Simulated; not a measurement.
## Fermi-surface data of Co3Al (Pm-3m)

Consider the following.

```
AlCo3
1.0
    3.52924     0.00000     0.00000
    0.00000     3.52924     0.00000
    0.00000     0.00000     3.52924
Al Co
1 3
Cartesian
  0.00000   0.00000   0.00000
  1.76462   1.76462   0.00000
  0.00000   1.76462   1.76462
  1.76462   0.00000   1.76462
```
The run started spin-polarised and ended ferromagnetic, with 1.53 μB on each Co and 4.35 μB per cell.

Method: r2SCAN, rigid bands (plane waves, PAW, scalar-relativistic). Condition of this run: functional r2SCAN on the same cell. Geometry: cell and atoms relaxed with PBEsol.

```json
{
 "density of states at the Fermi level": "2.18 states/(eV·cell), both spins",
 "bare Sommerfeld coefficient": "1.29 mJ/(mol of atoms·K²)",
 "drude_plasma_energy": "4.3 eV",
 "root-mean-square Fermi velocity": "3.8e5 m/s",
 "resistivity times τ": "26 ×10⁻²² Ω·m·s",
 "spin_polarisation_of_the_density_of_states": "-0.51",
 "spin polarisation of the conductivity (equal τ)": "0.14"
}
```

A metal at this level (no band gap); rigid bands, thermally averaged at 300 K, both spins. The ferromagnetic order is imposed at its 0 K moment, whatever the Curie temperature. Spin-orbit coupling is left out. τ is one relaxation time for all states.

Computed structure with no diffraction record at hand here (it may be known, metastable or hypothetical): Co3Al (Pm-3m).
